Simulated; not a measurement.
A structure of WSe2 on CeO2(111)-slab (WSe2 trigonal-prismatic (1H); layers strained to one cell) off equilibrium:

```yaml
crystal:
  lattice:
    - [6.48465, 0.00000, 0.00000]
    - [-3.24232, 5.61587, 0.00000]
    - [0.00000, 0.00000, 32.22600]
  atoms:
    - { symbol: O, position: [0.00000, 0.00000, 0.27928] }
    - { symbol: O, position: [0.33333, 0.66667, 0.27928] }
    - { symbol: O, position: [0.66667, 0.33333, 0.27928] }
    - { symbol: Ce, position: [0.33333, 0.33333, 0.30369] }
    - { symbol: Ce, position: [0.66667, 0.00000, 0.30369] }
    - { symbol: Ce, position: [0.00000, 0.66667, 0.30369] }
    - { symbol: O, position: [0.33333, 0.00000, 0.32810] }
    - { symbol: O, position: [0.66667, 0.66667, 0.32810] }
    - { symbol: O, position: [0.00000, 0.33333, 0.32810] }
    - { symbol: O, position: [0.33333, 0.33333, 0.37692] }
    - { symbol: O, position: [0.66667, 0.00000, 0.37692] }
    - { symbol: O, position: [0.00000, 0.66667, 0.37692] }
    - { symbol: Ce, position: [0.33333, 0.00000, 0.40133] }
    - { symbol: Ce, position: [0.66667, 0.66667, 0.40133] }
    - { symbol: Ce, position: [0.00000, 0.33333, 0.40133] }
    - { symbol: O, position: [0.00000, 0.00000, 0.42574] }
    - { symbol: O, position: [0.33333, 0.66667, 0.42574] }
    - { symbol: O, position: [0.66667, 0.33333, 0.42574] }
    - { symbol: O, position: [0.33333, 0.00000, 0.47456] }
    - { symbol: O, position: [0.66667, 0.66667, 0.47456] }
    - { symbol: O, position: [0.00000, 0.33333, 0.47456] }
    - { symbol: Ce, position: [0.00000, 0.00000, 0.49897] }
    - { symbol: Ce, position: [0.33333, 0.66667, 0.49897] }
    - { symbol: Ce, position: [0.66667, 0.33333, 0.49897] }
    - { symbol: O, position: [0.33333, 0.33333, 0.52338] }
    - { symbol: O, position: [0.66667, 0.00000, 0.52338] }
    - { symbol: O, position: [0.00000, 0.66667, 0.52338] }
    - { symbol: Se, position: [0.66667, 0.83333, 0.61647] }
    - { symbol: Se, position: [0.66667, 0.33333, 0.61647] }
    - { symbol: Se, position: [0.16667, 0.83333, 0.61647] }
    - { symbol: Se, position: [0.16667, 0.33333, 0.61647] }
    - { symbol: W, position: [0.83333, 0.66667, 0.66860] }
    - { symbol: W, position: [0.83333, 0.16667, 0.66860] }
    - { symbol: W, position: [0.33333, 0.66667, 0.66860] }
    - { symbol: W, position: [0.33333, 0.16667, 0.66860] }
    - { symbol: Se, position: [0.66667, 0.83333, 0.72073] }
    - { symbol: Se, position: [0.66667, 0.33333, 0.72073] }
    - { symbol: Se, position: [0.16667, 0.83333, 0.72073] }
    - { symbol: Se, position: [0.16667, 0.33333, 0.72073] }
```

Calculation: PBE+D3(BJ) (plane waves to 420 eV, PAW). Scalar-relativistic, without spin–orbit coupling; the runs are not spin-polarised; cerium has no Hubbard term. Its k-point mesh 5×5×1, Fermi–Dirac width 0.01 eV. A dipole correction is on.

Problem. What forces act on the atoms (eV/Å, in the order given)?

Solution. 
```json
[
 {"atom": "O1", "Fx": "0.000", "Fy": "0.000", "Fz": "-0.334"},
 {"atom": "O2", "Fx": "0.000", "Fy": "0.000", "Fz": "-0.334"},
 {"atom": "O3", "Fx": "0.000", "Fy": "0.000", "Fz": "-0.334"},
 {"atom": "Ce4", "Fx": "0.000", "Fy": "0.000", "Fz": "-0.232"},
 {"atom": "Ce5", "Fx": "0.000", "Fy": "0.000", "Fz": "-0.232"},
 {"atom": "Ce6", "Fx": "0.000", "Fy": "0.000", "Fz": "-0.232"},
 {"atom": "O7", "Fx": "0.000", "Fy": "0.000", "Fz": "0.216"},
 {"atom": "O8", "Fx": "0.000", "Fy": "0.000", "Fz": "0.216"},
 {"atom": "O9", "Fx": "0.000", "Fy": "0.000", "Fz": "0.216"},
 {"atom": "O10", "Fx": "-0.001", "Fy": "0.000", "Fz": "-0.275"},
 {"atom": "O11", "Fx": "0.000", "Fy": "-0.001", "Fz": "-0.275"},
 {"atom": "O12", "Fx": "0.001", "Fy": "0.001", "Fz": "-0.275"},
 {"atom": "Ce13", "Fx": "0.002", "Fy": "0.004", "Fz": "0.023"},
 {"atom": "Ce14", "Fx": "0.003", "Fy": "-0.003", "Fz": "0.023"},
 {"atom": "Ce15", "Fx": "-0.004", "Fy": "-0.001", "Fz": "0.023"},
 {"atom": "O16", "Fx": "0.000", "Fy": "0.000", "Fz": "0.285"},
 {"atom": "O17", "Fx": "0.000", "Fy": "0.000", "Fz": "0.288"},
 {"atom": "O18", "Fx": "0.000", "Fy": "0.000", "Fz": "0.263"},
 {"atom": "O19", "Fx": "-0.008", "Fy": "-0.019", "Fz": "-0.194"},
 {"atom": "O20", "Fx": "-0.012", "Fy": "0.016", "Fz": "-0.194"},
 {"atom": "O21", "Fx": "0.020", "Fy": "0.003", "Fz": "-0.194"},
 {"atom": "Ce22", "Fx": "0.000", "Fy": "0.000", "Fz": "0.286"},
 {"atom": "Ce23", "Fx": "0.000", "Fy": "0.000", "Fz": "0.269"},
 {"atom": "Ce24", "Fx": "0.000", "Fy": "0.000", "Fz": "0.416"},
 {"atom": "O25", "Fx": "0.045", "Fy": "0.002", "Fz": "0.221"},
 {"atom": "O26", "Fx": "-0.024", "Fy": "0.038", "Fz": "0.221"},
 {"atom": "O27", "Fx": "-0.021", "Fy": "-0.040", "Fz": "0.221"},
 {"atom": "Se28", "Fx": "0.062", "Fy": "-0.038", "Fz": "-0.336"},
 {"atom": "Se29", "Fx": "0.000", "Fy": "0.000", "Fz": "-0.438"},
 {"atom": "Se30", "Fx": "0.002", "Fy": "0.072", "Fz": "-0.336"},
 {"atom": "Se31", "Fx": "-0.064", "Fy": "-0.035", "Fz": "-0.336"},
 {"atom": "W32", "Fx": "0.012", "Fy": "0.008", "Fz": "-0.042"},
 {"atom": "W33", "Fx": "0.001", "Fy": "-0.014", "Fz": "-0.042"},
 {"atom": "W34", "Fx": "0.000", "Fy": "0.000", "Fz": "0.002"},
 {"atom": "W35", "Fx": "-0.013", "Fy": "0.006", "Fz": "-0.042"},
 {"atom": "Se36", "Fx": "-0.001", "Fy": "-0.005", "Fz": "0.377"},
 {"atom": "Se37", "Fx": "0.000", "Fy": "0.000", "Fz": "0.357"},
 {"atom": "Se38", "Fx": "0.005", "Fy": "0.002", "Fz": "0.377"},
 {"atom": "Se39", "Fx": "-0.004", "Fy": "0.003", "Fz": "0.377"}
]
```
